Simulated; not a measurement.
## Effect of strain tensor (xx, yy, zz, yz, xz, xy) = (−1.29, −0.47, −1.05, −1.06, +0.39, −0.38) % on FeSi

Start from FeSi (space group P2_13, No. 198; a = 4.448 Å; non-magnetic). Axes: x, y, z lie along the cube axes.

Modification: the symmetric strain tensor [-0.0129 -0.0038 0.0038; -0.0038 -0.0047 -0.0106; 0.0038 -0.0106 -0.0105]; the atoms relax in the strained cell.

Computed with plane-wave PAW DFT at the PBE level (unnamed code 420 eV), no spin-orbit coupling. k-mesh 11×11×11 (Γ-centred); smearing 0.05 eV (Fermi–Dirac).

The volume per atom shrinks by 0.31 Å³, from 11.00 Å³ to 10.69 Å³ and the energy goes up by 9.6 meV/atom. The pressure (mean of the normal stresses, compression positive) goes from zero to 6.71 GPa and the band gap falls by 0.043 eV, from 0.16 eV to 0.11 eV (uncertain: the edges found look like a band crossing or inverted bands; both cells). The largest internal atomic displacement amounts to 0.013 Å and the stress (xx, yy, zz, yz, xz, xy; compression positive) amounts to (7.64, 5.45, 7.04, 3.47, -1.26, 1.22) GPa.

Final structure:

```xyz
8
Lattice="4.3906 -0.0169 0.0171 -0.0169 4.4271 -0.0471 0.0171 -0.0471 4.4013" Properties=species:S:1:pos:R:3 pbc="T T T"
Fe     0.6073     0.6004     0.6023
Fe     2.8095     1.5511     3.7888
Fe     3.7857     2.7856     1.5813
Fe     1.5897     3.7850     2.7739
Si     3.6916     3.6693     3.6811
Si     1.4906     2.9077     0.6692
Si     0.6983     1.4784     2.8853
Si     2.8907     0.6745     1.5032
```

Stability against distortions was not tested. Seeded moments were not kept for the base. All final runs are without spin polarisation. The zero or small gap of FeSi can change with the level of theory.
